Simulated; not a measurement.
The reference is Cu3Au in the Cu3Au type structure (space group Pm-3m, No. 221; relaxed with 0.1 eV smearing).

```yaml
crystal:
  lattice:
    - [3.78082, 0.00000, 0.00000]
    - [0.00000, 3.78082, 0.00000]
    - [0.00000, 0.00000, 3.78082]
  atoms:
    - { symbol: Cu, position: [0.00000, 0.50000, 0.50000] }
    - { symbol: Cu, position: [0.50000, 0.50000, 0.00000] }
    - { symbol: Cu, position: [0.50000, 0.00000, 0.50000] }
    - { symbol: Au, position: [0.00000, 0.00000, 0.00000] }
```

Cartesian axes are those of the cell as printed.

Calculations: unnamed code, PBE, PAW, cutoff 420 eV, scalar-relativistic without spin-orbit coupling.

Strains are applied to the cell and any free atomic positions relax; under biaxial strain the out-of-plane vector relaxes too.

One change was made to it. Results:

```json
[
 {"quantity": "energy relative to the base (free energy F)", "base": "0 meV/atom", "after": "+4.9 meV/atom"},
 {"quantity": "pressure", "base": "0.0 GPa", "after": "-3.8 GPa"},
 {"quantity": "band gap", "base": "zero", "after": "zero"}
]
```

**Question.** Name the change that was made.
(A) isotropic strain −2.72 %
(B) biaxial strain +1.60 %, plane normal [001], relaxed out of plane
(C) isotropic strain +0.71 %
(D) isotropic strain +0.98 %

**Answer.** D, isotropic strain +0.98 %. For comparison, the energy relative to the base in the other runs: isotropic strain +0.71 % gives +2.6 meV/atom; biaxial strain +1.60 %, plane normal [001], relaxed out of plane gives +2.7 meV/atom; isotropic strain −2.72 % gives +45 meV/atom.

No phonon test of stability was made. The final runs are not spin-polarised.
